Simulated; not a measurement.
This concerns the energy of the reaction as written. Reaction: Zn (hcp) + 54 InP (zinc blende) → cell A + In (I4/mmm). A negative value means that the right-hand side lies lower.

Cell A: a cell of 108 sites of InP (zinc blende, F-43m) with composition ZnIn53P54, with one In atom replaced by Zn and no sites empty; an odd number of electrons; spin state with PBE: no moments, k-point mesh 2×2×1.
```xyz
108
Lattice="12.6427 0.0000 0.0000 -6.3213 10.9489 0.0000 0.0000 0.0000 20.6454" Properties=species:S:1:pos:R:3 pbc="T T T"
P     -6.3208    10.9486     0.0000
In     0.0002     2.4342     0.8623
P     -2.1051     3.6508    20.6375
In    -2.1061     6.0824     0.8623
P     -4.2142     7.2999     0.0000
In    -4.2142     9.7323     0.8701
P     -2.1077    10.9486     0.0000
In     4.2140     2.4342     0.8623
P      2.1071     3.6510    20.6420
In     2.1071     6.0827     0.8644
P      0.0012     7.2986    20.6420
In     0.0008     9.7316     0.8623
P      2.1071    10.9466    20.6375
In     8.4285     2.4331     0.8541
P      6.3193     3.6508    20.6375
In     6.3203     6.0824     0.8623
P      4.2130     7.2986    20.6420
In     4.2134     9.7316     0.8623
P      0.0009     2.4349     3.4452
In     0.0016     4.8671     4.3191
P     -2.1051     6.0826     3.4452
In    -2.1037     8.5138     4.3189
P     -4.2142     9.7323     3.4536
In     2.1071     1.2205     4.3189
P      4.2134     2.4349     3.4452
In     4.2126     4.8671     4.3191
P      2.1071     6.0827     3.4478
In     2.1071     8.5140     4.3191
P      0.0011     9.7307     3.4452
In     6.3212     1.2165     4.3080
P      8.4285     2.4331     3.4387
In     8.4285     4.8663     4.3080
P      6.3194     6.0826     3.4452
In     6.3179     8.5138     4.3189
P      4.2131     9.7307     3.4452
In    10.5357     1.2165     4.3080
P      0.0068     4.8701     6.8958
In    12.6473    -0.0026     7.7530
P     -2.0940     8.5083     6.8990
In    -2.1014     3.6529     7.7522
P      2.1071     1.2316     6.8990
In     8.4285     7.3045     7.7530
P      4.2075     4.8701     6.8958
In     4.2097    -0.0026     7.7530
P      2.1071     8.5080     6.8958
In     2.1071     3.6610     7.8112
P      6.3207     1.2162     6.8877
In     0.0099     7.2936     7.8112
P      8.4285     4.8669     6.8877
In     2.1071    10.9423     7.7522
P      6.3083     8.5083     6.8990
In     6.3157     3.6529     7.7522
P     10.5362     1.2162     6.8877
In     4.2043     7.2936     7.8112
P     12.6341     0.0049    10.3318
In     0.0431     2.4631    11.1663
P     -2.1010     3.6532    10.3299
In    -2.0596     6.1051    11.1663
P      8.4285     7.2894    10.3318
In    -4.2142     9.7323    11.1710
P      4.2228     0.0049    10.3318
In     4.1711     2.4631    11.1663
P      2.1071     3.7858    10.3759
Zn     2.1071     6.0827    11.1790
P      0.1179     7.2312    10.3759
In     0.0044     9.6800    11.1663
P      2.1071    10.9418    10.3299
In     8.4285     2.4331    11.1768
P      6.3152     3.6532    10.3299
In     6.2738     6.1051    11.1663
P      4.0963     7.2312    10.3759
In     4.2098     9.6800    11.1663
P      0.0007     2.4411    13.7538
In     0.0476     4.8936    14.5849
P     -2.0998     6.0794    13.7538
In    -2.1022     8.5129    14.6116
P     -4.2142     9.7323    13.7573
In     2.1071     1.2223    14.6116
P      4.2135     2.4411    13.7538
In     4.1667     4.8936    14.5849
P      2.1071     6.0827    13.6057
In     2.1071     8.4609    14.5849
P      0.0066     9.7277    13.7538
In     6.3156     1.2132    14.6094
P      8.4285     2.4331    13.7579
In     8.4285     4.8728    14.6094
P      6.3141     6.0794    13.7538
In     6.3164     8.5129    14.6116
P      4.2077     9.7277    13.7538
In    10.5413     1.2132    14.6094
P      0.0044     4.8687    17.1804
In    -6.3208    10.9486    18.0605
P     -2.1056     8.5149    17.1984
In    -2.1005     3.6534    18.0504
P      2.1071     1.2183    17.1984
In    -4.2142     7.2999    18.0605
P      4.2099     4.8687    17.1804
In    -2.1077    10.9486    18.0605
P      2.1071     8.5108    17.1804
In     2.1071     3.6554    18.0569
P      6.3213     1.2165    17.1949
In     0.0050     7.2964    18.0569
P      8.4285     4.8662    17.1949
In     2.1071    10.9413    18.0504
P      6.3198     8.5149    17.1984
In     6.3148     3.6534    18.0504
P     10.5356     1.2165    17.1949
In     4.2092     7.2964    18.0569
```

Reference: In (I4/mmm), 1 atom in the cell, k-point mesh 24×24×24 on the run's own vectors. Conventional cell: a = b = 3.417 Å, c = 4.717 Å, α = β = γ = 90.00°. Its c/a lies below the √2 of an fcc lattice, whereas that of real indium lies above it, so this is a nearby variant of the metal's structure.

Reference: Zn (hcp, P6₃/mmc), 2 atoms in the cell, k-point mesh 30×30×12 on the run's own vectors. Conventional cell: a = b = 2.6474 Å, c = 5.0189 Å, α = β = 90.00°, γ = 120.00°.

Reference: InP (zinc blende, F-43m), 108 atoms in the cell, the relaxed perfect crystal repeated, atoms not moved again, k-point mesh 2×2×1 on the run's own vectors.

All numbers come from an electronic-structure code, plane waves with PAW, the program's default PAW set, cutoff 420 eV, 500 eV for r2SCAN. The structures are at rest with PBE, within the held lattices; other levels are single points on them. Neutral cells; Fermi-Dirac smearing of at most 0.10 eV in the solids, energies taken to zero width. The lattices are those relaxed with PBE, so at other levels the solids can be strained, which adds to the spread. Larger cells are relaxed from a start prepared with the learned potential CHGNet till forces fall under 0.03 eV/Å, which some starts already meet. A dispersion term (D3(BJ), or D4 for r2SCAN) was computed beside these levels and is taken off wherever the name lacks it. The PAW files were made for PBE and serve at the other functionals too. Space groups of crystals are read within 0.01 Å. Nuclei at rest; no vibrational terms. No structure search was made; lower ones may exist. The runs are scalar-relativistic, without spin-orbit coupling. No correction for cell size. Cell A has symmetry P3m1 within 0.02 Å and got no random move, so less symmetric positions, which may lie lower, weren't tried.

Predict the value from PBE.

0.59 eV, for Zn (hcp) + 54 InP (zinc blende) → cell A + In (I4/mmm).

What do the other levels give, and how wide is the spread?


```json
[
 {"Method": "r2SCAN", "value (eV)": "0.96", "less PBE": "0.37"}
]
```

The levels shown span 0.37 eV, from PBE (0.59) to r2SCAN (0.96).
